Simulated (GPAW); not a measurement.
A self-consistent single point of ZrCu (P1, 2 atoms in the cell) with GPAW

Method of the run: PBEsol, GPAW PAW datasets PBEsol (made by gpaw-setup) (plane waves; GPAW).

Input:

```python
from ase import Atoms
from ase.units import GPa
from gpaw import GPAW

atoms = Atoms(['Zr', 'Cu'],
              cell=[[3.252660, 0.000000, 0.000000],
                    [0.000000, 3.252660, 0.000000],
                    [0.000000, 0.000000, 3.252660]],
              scaled_positions=[[0.495986, 0.494983, 0.513823],
                                [0.004014, 0.005017, -0.013823]],
              pbc=True)

calc = GPAW(mode={'name': 'pw', 'ecut': 800},
            xc='PBEsol',
            kpts=(7, 7, 7),
            occupations={'name': 'fermi-dirac', 'width': 0.136},
            nbands=-6,
            convergence={'density': 1e-05},
            symmetry={'symmorphic': False, 'tolerance': 0.0005},
            maxiter=150)

atoms.calc = calc

energy = atoms.get_potential_energy()
print('Energy (eV):', round(energy, 6))
forces = atoms.get_forces()
print('Forces (eV/Ang):')
print(forces.round(5))
stress = atoms.get_stress()
print('Stress (GPa, Voigt):', (stress / GPa).round(4))
```

Output (repeated stretches shortened):

```
Input parameters:
  convergence: {density: 1e-05}
  kpts: [7 7 7]
  maxiter: 150
  mode: {ecut: 800,
         name: pw}
  nbands: -6
  occupations: {name: fermi-dirac,
                width: 0.136}
  symmetry: {symmorphic: False,
             tolerance: 0.0005}
  xc: PBEsol

species:
  Zr:
    name: Zirconium
    Z: 40.0
    valence: 12
    core: 28
    charge: 0.0
    file: Zr.PBEsol.gz

    # Using partial waves for Zr as LCAO basis

  Cu:
    name: Copper
    Z: 29.0
    valence: 11
    core: 18
    charge: 0.0
    file: Cu.PBEsol.gz

    # Using partial waves for Cu as LCAO basis

Reference energy: -142822.331371  # eV

Spin-paired calculation

Convergence criteria:
 Maximum [total energy] change in last 3 cyles: 0.0005 eV / valence electron
 Maximum integral of absolute [dens]ity change: 1e-05 electrons / valence electron
 Maximum integral of absolute [eigenst]ate change: 4e-08 eV^2 / valence electron
 Maximum number of scf [iter]ations: 150

Symmetries present (total): 1
Symmetries with fractional translations: 0
343 k-points: 7 x 7 x 7 Monkhorst-Pack grid
172 k-points in the irreducible part of the Brillouin zone
       k-points in crystal coordinates                weights
   0:     0.00000000    0.00000000    0.00000000          1/343
   1:     0.00000000    0.00000000    0.14285714          2/343
   2:     0.00000000    0.00000000    0.28571429          2/343
   [... 7 lines left out ...]
          ...
 171:     0.42857143    0.42857143    0.42857143          2/343

Wave functions: Plane wave expansion
  Cutoff energy: 800.000 eV
  Number of coefficients (min, max): 1750, 1791
  Pulay-stress correction: 0.000000 eV/Ang^3 (de/decut=0.000000)

Occupation numbers: Fermi-Dirac:
  width: 0.1360  # eV

Eigensolver

Densities:
  Coarse grid: 24*24*24 grid
  Fine grid: 48*48*48 grid
  Total Charge: 0.000000

Density mixing:
  Method: separate
  Backend: pulay
  Linear mixing parameter: 0.05
  old densities: 5
  Damping of long wavelength oscillations: 50

Hamiltonian:
  XC and Coulomb potentials evaluated on a 48*48*48 grid
  External potential:
    NoExternalPotential

XC parameters: PBEsol with 2 nearest neighbor stencil

Number of atoms: 2
Number of atomic orbitals: 22
Number of bands in calculation: 17
Number of valence electrons: 23
Bands to converge: occupied

Density initialized from atomic densities
  17 bands from LCAO basis set

Atomic positions and initial magnetic moments

Positions:
   0 Zr     1.613274    1.610011    1.671292    ( 0.0000,  0.0000,  0.0000)
   1 Cu     0.013056    0.016319   -0.044962    ( 0.0000,  0.0000,  0.0000)

Unit cell:
           periodic     x           y           z      points  spacing
  1. axis:    yes    3.252660    0.000000    0.000000    24     0.1355
  2. axis:    yes    0.000000    3.252660    0.000000    24     0.1355
  3. axis:    yes    0.000000    0.000000    3.252660    24     0.1355

  Lengths:   3.252660   3.252660   3.252660
  Angles:   90.000000  90.000000  90.000000

Effective grid spacing dv^(1/3) = 0.1355

     iter     time        total  log10-change:
                         energy   eigst   dens
iter:   1 --:--:--   -15.669618
iter:   2 --:--:--   -13.205458   -0.44  -1.06
iter:   3 --:--:--   -12.741344   -1.01  -1.34
iter:   4 --:--:--   -12.661425   -0.93  -1.45
iter:   5 --:--:--   -12.627595   -1.33  -1.74
iter:   6 --:--:--   -12.865139   -0.84  -1.81
iter:   7 --:--:--   -12.537421   -2.00  -1.63
iter:   8 --:--:--   -12.433808   -1.58  -1.97
iter:   9 --:--:--   -12.440728   -2.46  -2.65
iter:  10 --:--:--   -12.439139c  -3.76  -2.46
iter:  11 --:--:--   -12.432767c  -3.28  -2.51
iter:  12 --:--:--   -12.432263c  -3.80  -3.02
iter:  13 --:--:--   -12.432356c  -5.08  -3.42
iter:  14 --:--:--   -12.432412c  -5.40  -3.54
iter:  15 --:--:--   -12.432396c  -6.43  -3.58
iter:  16 --:--:--   -12.432307c  -5.12  -3.62
iter:  17 --:--:--   -12.432284c  -6.12  -4.13
iter:  18 --:--:--   -12.432280c  -7.07  -4.27
iter:  19 --:--:--   -12.432280c  -8.16c -4.26
iter:  20 --:--:--   -12.432279c  -8.69c -4.26
iter:  21 --:--:--   -12.432276c  -7.92c -4.25
iter:  22 --:--:--   -12.432275c  -8.83c -4.26
iter:  23 --:--:--   -12.432268c  -7.28  -4.26
iter:  24 --:--:--   -12.432271c  -8.69c -4.26
iter:  25 --:--:--   -12.432271c  -9.61c -4.26
iter:  26 --:--:--   -12.432268c  -8.02c -4.26
iter:  27 --:--:--   -12.432267c  -8.69c -4.26
iter:  28 --:--:--   -12.432268c  -9.51c -4.26
iter:  29 --:--:--   -12.432261c  -7.27  -4.26
iter:  30 --:--:--   -12.432250c  -6.43  -4.29
iter:  31 --:--:--   -12.432249c  -7.47c -4.42
iter:  32 --:--:--   -12.432262c  -6.60  -4.45
iter:  33 --:--:--   -12.432257c  -7.62c -4.80
iter:  34 --:--:--   -12.432253c  -7.46c -5.08c

Converged after 34 iterations.

Dipole moment: (-0.234984, -0.293599, 0.803788) |e|*Ang

Energy contributions relative to reference atoms: (reference = -142822.331371)

Kinetic:        -16.384244
Potential:      +12.007054
External:        +0.000000
XC:              -8.429771
Entropy (-ST):   -0.150695
Local:           +0.450055
SIC:             +0.000000
--------------------------
Free energy:    -12.507600
Extrapolated:   -12.432253

Showing only first 2 kpts
 Kpt  Band  Eigenvalues  Occupancy
  0     9      5.97636    2.00000
  0    10      8.89188    1.41736
  0    11      8.92447    1.31372
  0    12     13.00296    0.00000

  1     9      5.98866    2.00000
  1    10      8.84865    1.53947
  1    11      8.95187    1.22028
  1    12     12.09322    0.00000

Fermi level: 9.01278

No gap
No difference between direct/indirect transitions
Energy (eV): -12.432253

Forces in eV/Ang:
  0 Zr    0.08472    0.10578   -0.28603
  1 Cu   -0.08459   -0.10562    0.28559

Stress tensor:
     0.015284    -0.000277     0.000743
    -0.000277     0.015315     0.000927
     0.000743     0.000927     0.015847
Stress (GPa, Voigt): [ 2.4488  2.4537  2.5389  0.1486  0.119  -0.0444]
```

The run converged in 34 iterations. GPAW prints stress with tension positive.

The starting cell comes from a database of computed structures (which also holds hypothetical and non-ambient phases and stackings), without a prior relaxation at this level. Its atoms were displaced at random from the sites of space group no. 221. Spin polarisation is off.

Cost on one core of a shared machine: roughly 6 min.
